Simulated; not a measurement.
Structures of equal composition on the (111)B surface of zinc-blende GaP (P plane on top): 2x2 Mg adatom at H3; 2x2 Mg adatom at T4. The slabs share one bottom face, and each structure is named by its start. These are constructed structures in small cells; real faces may alloy, dewet or reconstruct in larger ones, and not all known structures of the face are among them. Slabs of about 13 Å with all that they carry, Fermi-Dirac smearing of 0.025 eV. Bottom of the slabs: H caps. Relaxed from the named starts with such symmetry as they have, on meshes of like density; energies extrapolated to zero smearing; no spin-orbit coupling, no U. Spin-polarised runs, if any, are marked in brackets, and their order is one that fits the cell; the others ran without spin. Where a second, spin-polarised start was run, the lower counts.

Host crystal: zinc-blende GaP, with a band gap (PBE, scalar-relativistic without spin-orbit coupling).

Computed with PBE (plane waves to 420 eV, PAW).

**Question.** Order them by energy per 1x1 cell (lowest first) at the level PBE.

**Answer.** 2x2 Mg adatom at H3 (0.000 eV [spin, 1.0 μB a cell], a narrow gap of 0.15 eV by band count), 2x2 Mg adatom at T4 (0.071 eV [spin, 0.6 μB a cell], no gap over 0.04 eV on the mesh)
